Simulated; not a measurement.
RbH (Fm-3m), the program with PBEsol, rigid bands: band gap 2.70 eV, N_c = 3.57e19 cm⁻³ and N_v = 1.22e20 cm⁻³ at 300 K, conductivity masses of 0.472 mₑ (electrons) and 0.925 mₑ (holes). Take k_BT = 0.02585 eV.

Q: What thermal injection velocity √(2k_BT/πm) limits a ballistic channel?

A: 7.83e6 cm/s for electrons and 5.59e6 cm/s for holes, a ratio of √(m_h/m_e) = 1.40, for dilute carriers.

Q: A film of it is 5 nm thick. Estimate the confinement energies in an infinite well.

A: ħ²π²/(2m t²) = 0.376 eV·nm²/(m/mₑ × t²) gives 31.9 meV for electrons and 16.3 meV for holes, so the gap would widen to about 2.75 eV. Finite barriers and nonparabolic bands lower this, and with several valleys or bands the heaviest mass along the normal sets the lowest level, not this average.

Q: Find the intrinsic carrier density and the intrinsic Fermi level.

A: n_i = √(N_c N_v) exp(−E_g/2k_BT) = 6.60e19 × exp(−52.22) = 1.4e-3 cm⁻³. The level lies (k_BT/2) ln(N_v/N_c) = 16 meV from mid-gap (positive towards the conduction band). Each 0.1 eV added to the gap lowers n_i by a factor of 6.9.

Rigid, parabolic bands with the computed gap; masses take one relaxation time for all states. Spin-orbit coupling is left out; where it splits the top of the valence band, N_v and the p-type Seebeck coefficient come out somewhat high without it.

Formula and space group known from diffraction (Crystallography Open Database), not checked to be the room-temperature form: RbH (Fm-3m).
